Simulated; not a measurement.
Consider InAs in the zinc blende structure (space group F-43m, No. 216; a = 6.1863 Å). Axes: x, y, z lie along the cube axes.

Level of theory: plane-wave PAW DFT at the PBE level (unnamed code 420 eV), without spin-orbit coupling.

Strains are applied to the cell and any free atomic positions relax.

One change was made to it. Results:

```csv
quantity,base,after
"valley order (the lowest conduction-band minima on the path, energy above the VBM, named in the base's zone)",–,Γ 0.02 eV; L along [1-1-1] 0.68 eV; L along [111] 0.86 eV
energy relative to the base (free energy F),0 meV/atom,+1.6 meV/atom
shortest interatomic distance,2.679 Å,2.671 Å
```

Question: What was done to the base?
A. tensor shear ε_xy = +0.29 %
B. tensor shear ε_xy = +1.71 %
C. tensor shear ε_xy = +2.00 %
D. tensor shear ε_xy = +1.14 %

Answer: D, tensor shear ε_xy = +1.14 %. For comparison, the valley order in the other runs: tensor shear ε_xy = +0.29 % gives Γ 0.02 eV; L along [1-11] 0.79 eV; L along [11-1] 0.84 eV; tensor shear ε_xy = +2.00 % gives Γ 0.02 eV; L along [1-1-1] 0.56 eV; L along [111] 0.87 eV; X along [001] 1.41 eV; tensor shear ε_xy = +1.71 % gives Γ 0.02 eV; L along [1-1-1] 0.60 eV; L along [111] 0.86 eV; X along [001] 1.47 eV.

No phonon test of stability was made. All final runs are without spin polarisation.
